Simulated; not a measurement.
## V_Cu+Fe_Cu in fcc Cu

Method: PBE, PAW (plane waves to 420 eV). Set-up: 32-site cell; 6×6×6 shifted k-points; start: the Cu site; Cu 2.57 Å away; no Hubbard U; energies good to tenths of an eV; the relaxation kept the symmetry of the starting site; relaxed from one start, so a lower configuration may exist.

Neighbours after relaxation, in Å: of the emptied site: Fe 2.52, Cu 2.53, Cu 2.53, Cu 2.54, Cu 2.54, Cu 2.54, Cu 2.54, Cu 2.54 (the shell may go on); of the Fe atom: Cu 2.53, Cu 2.53, Cu 2.53, Cu 2.53, Cu 2.57, Cu 2.57, Cu 2.58, Cu 2.58 (the shell may go on).

Formation energies E_f are those of the neutral cell. Chemical conditions: host crystal and elements as references (Δμ(Cu) = 0.00 eV, Δμ(Fe) = 0.00 eV; Fe taken from its element, since no compound that bounds it was computed at this level; only phases computed here count, gases as isolated molecules at 0 K). Reference phases: Cu: fcc Cu, Fe: bcc Fe, ferromagnetic.

The name describes the start; the neighbours show where the atoms ended.

```tsv
charge	moment (μB)	largest move off a lattice site (Å)	E_f, host crystal and elements as references (eV)
0	2.89	0.05	1.88
```

The host is a metal, so the moment needn't be a whole number, and the defect has no charge transition levels.

All states together cost about 4 core-hours (a rough figure).
